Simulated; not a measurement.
Band offsets of HgTe less MgTe at a (111) junction, both in the zinc blende type (MgTe held in this type, which need not be the stable form) on the lattice of InSb, plain interfaces, from a 4/5 superlattice relaxed at PBE. Every level ran on that geometry; hybrids on coarser meshes.

Values marked by level come from PBE (plane waves to 420 eV, PAW); HSE06 (plane waves to 420 eV, PAW); HSE06 with spin-orbit coupling (plane waves to 420 eV, PAW). Geometries and values that name no level are of the first. Values not marked SOC have no spin–orbit coupling. Its k-point mesh 9×9×1, Fermi–Dirac width 0.01 eV. HSE06 ran on meshes of its own (6×6×2, 6×6×1); its edges and gaps are taken over the mesh and over extra points off it, mostly where PBE has its edges.

```tsv
level	valence offset (eV)	conduction offset (eV)	alignment
HSE06	+0.95	–	–
HSE06+SOC	+1.07	–	–
```

Task: Why is there no PBE row?

Result: PBE closes the gap, or all but closes it, in a layer or in the superlattice, so band counts don't tell its edges and its line-up can't be trusted. A closed gap in HgTe is not in itself a fault of PBE: the real bulk crystal is a semimetal with inverted bands.
